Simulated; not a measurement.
An input for the program (PBE) and the part of its output that reports the quasi-harmonic study. Lengths are of the primitive cell. Dynamical quadrupoles are not included, which affects long acoustic waves in this non-centrosymmetric crystal. Spin-orbit coupling is not included.

Input:
```yaml
crystal:
  lattice:
    - [0.0, 3.3097194558, 3.3097194558]
    - [3.3097194558, 0.0, 3.3097194558]
    - [3.3097194558, 3.3097194558, 0.0]
  atoms:
    - { symbol: Cd, position: [0.0, 0.0, 0.0] }
    - { symbol: Te, position: [0.25, 0.25, 0.25] }
kpoints:
  mp_grid: { grid: [9, 9, 9] }
hamiltonian:
  xc: pbe
  pseudopotentials: { kind: paw }
scf:
  occupations: { method: fixed }
phonons:
  method: dfpt
  qmesh: [3, 3, 3]
  temperatures: { t_max: 1000, t_step: 25 }
  thermal_expansion: {}
checkpoint:
  write: run
```

```
--- Thermal expansion: 10 cells in 3 rounds, 0 GPa ---
  no lower state was reached at cell 4
  without vibrations: a 4.67972, b 4.67972, c 4.67972 Å, V 72.4676 Å³, B 35.14 GPa
  at 0 K: a 4.68438, b 4.68438, c 4.68438 Å, V 72.6845 Å³, B 34.73 GPa
  zero-point expansion: a +0.100, b +0.100, c +0.100, V +0.299 %
      T/K        a/Å        b/Å        c/Å       V/Å³ | expansion of a, b, c, V (1e-6/K)   | that of V in the mean from 25 °C | C_P, C_V (J/mol K of the cell) | B_T, B_S (GPa)
     0.00    4.68438    4.68438    4.68438    72.6845 |    0.00    0.00    0.00    0.00 |   15.19 |     0.000     0.000 |    34.73    34.73
   100.00    4.68480    4.68480    4.68480    72.7041 |    5.04    5.04    5.04   15.12 |   21.51 |    41.994    41.960 |    34.11    34.13
   200.00    4.68786    4.68786    4.68786    72.8464 |    7.41    7.41    7.41   22.24 |   23.56 |    47.814    47.671 |    33.15    33.25
   298.15    4.69148    4.69148    4.69148    73.0153 |    8.24    8.24    8.24   24.71 |       - |    49.130    48.872 |    32.20    32.37
   375.00    4.69453    4.69453    4.69453    73.1580 |    8.70    8.70    8.70   26.09 |   25.44 |    49.598    49.244 |    31.45    31.68
   475.00    4.69875    4.69875    4.69875    73.3552 |    9.24    9.24    9.24   27.72 |   26.32 |    49.978    49.487 |    30.49    30.80
   575.00    4.70321    4.70321    4.70321    73.5647 |    9.77    9.77    9.77   29.32 |   27.18 |    50.263    49.616 |    29.54    29.92
   675.00    4.70794    4.70794    4.70794    73.7867 |   10.32   10.32   10.32   30.97 |   28.04 |    50.519    49.696 |    28.59    29.06
   775.00    4.71294    4.71294    4.71294    74.0220 |   10.91   10.91   10.91   32.72 |   28.91 |    50.774    49.752 |    27.65    28.22
   875.00    4.71823    4.71823    4.71823    74.2714 |   11.53   11.53   11.53   34.58 |   29.82 |    51.047    49.796 |    26.73    27.40
   975.00    4.72382    4.72382    4.72382    74.5360 |   12.19   12.19   12.19   36.57 |   30.77 |    51.346    49.835 |    25.81    26.59
  1000.00    4.72527    4.72527    4.72527    74.6047 |   12.36   12.36   12.36   37.09 |   31.02 |    51.426    49.845 |    25.58    26.40
  the static fit leaves 0.001 meV an atom of the energies and, of the stresses, 0.000 GPa of each cell's largest along a strain (root mean squares over the cells), whose Pulay part it has at -0.012 GPa
  vibrations' free energy: its fit passes through its cells
  the electrons' free energy at temperature is in it; its fit leaves 0.0001 meV an atom at the most
  free energies summed between the sampled wave vectors
  estimated error of the fitted expansion in any direction: up to 0.117e-6/K, at 1000 K, with few degrees of freedom (an estimate, not a bound: it was exceeded on models of known expansion)
  by sums over the sampled wave vectors an expansion of the volume parts by up to 2.31e-6/K
  by a static energy of one degree less an expansion of the volume parts by up to 0.03e-6/K
  band gaps on the cells' k-points are 0.437 to 0.673 eV
```

Warnings of the run: phonon_interpolation_lacks_quadrupole_term, thermal_expansion_settings.

Cost: around 80 core-minutes (rough).

The crystal is held in this phase throughout; melting and phase transitions are not modelled.

The program is a first-principles code.
